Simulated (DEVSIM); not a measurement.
System: Au/Ta2O5/n-In0.53Ga0.47As capacitor, at 450 K.

```
layer (left to right)        material  thickness (nm)  Nd (cm⁻³)
---------------------  --------------  --------------  ---------
1                               Ta2O5            2.80          -
2                      In0.53Ga0.47As            6300     8.1e15
```

Metal gate on the left, work function 5.1 eV. Fixed charge at the semiconductor interface -5.9e11 cm⁻² (in units of +e); no interface traps.

Constants are typed, rounded textbook-type inputs, not results; the design itself was drawn at random and stands for no fabricated device. Values at 300 K; Nc and Nv go as T^1.5, mobilities as T to minus their exponent, the gap by Varshni's rule with the affinity fixed.

```
parameter         Ta2O5  In0.53Ga0.47As
----------------  -----  --------------
gap (eV)            4.4            0.74
affinity (eV)       3.3            4.51
permittivity         24            13.9
Nc (cm⁻³)             -          2.1e17
Nv (cm⁻³)             -          7.7e18
Varshni α (eV/K)      -         0.00035
Varshni β (K)         -             190
```

Simulated with DEVSIM: 1D Poisson equation in equilibrium, Boltzmann statistics, complete ionisation; no quantum confinement or tunnelling. Metal contacts follow the ideal Schottky-Mott rule: no Fermi-level pinning, no interface dipoles.

Problem. Tabulate band edges, carrier densities and field at 0.15 V on the gate.

Solution. Energies count from the Fermi level of the right contact; mesh points crowd at the junctions.

```
x (μm)     Ec (eV)  Ev (eV)  n (cm⁻³)  p (cm⁻³)  field (V/cm)
---------  -------  -------  --------  --------  ------------
0.000        1.650   -2.750     < 1e2     < 1e2         28000
0.0009716    1.653   -2.747     < 1e2     < 1e2         28000
0.001989     1.656   -2.744     < 1e2     < 1e2         28000
0.002968     0.447   -0.246    3.8e12    2.5e16        -28000
0.005439     0.441   -0.253    4.5e12    2.1e16        -27000
0.009924     0.429   -0.265    6.1e12    1.5e16        -26000
0.01970      0.405   -0.289    1.1e13    8.3e15        -23000
0.05328      0.336   -0.357    6.6e13    1.4e15        -18000
0.1142       0.247   -0.447    6.6e14    1.4e14        -11000
0.2471       0.165   -0.528    5.5e15    1.7e13         -2400
0.5553       0.150   -0.544    8.1e15    1.2e13           -17
1.585        0.150   -0.544    8.1e15    1.1e13           ≈ 0
3.359        0.150   -0.544    8.1e15    1.1e13           ≈ 0
4.953        0.150   -0.544    8.1e15    1.1e13           ≈ 0
5.832        0.150   -0.544    8.1e15    1.1e13           ≈ 0
6.087        0.150   -0.544    8.1e15    1.1e13           ≈ 0
6.205        0.150   -0.544    8.1e15    1.1e13           ≈ 0
6.260        0.150   -0.544    8.1e15    1.1e13           ≈ 0
6.289        0.150   -0.544    8.1e15    1.1e13           ≈ 0
6.297        0.150   -0.544    8.1e15    1.1e13           ≈ 0
6.301        0.150   -0.544    8.1e15    1.1e13           ≈ 0
6.303        0.150   -0.544    8.1e15    1.1e13           ≈ 0
```
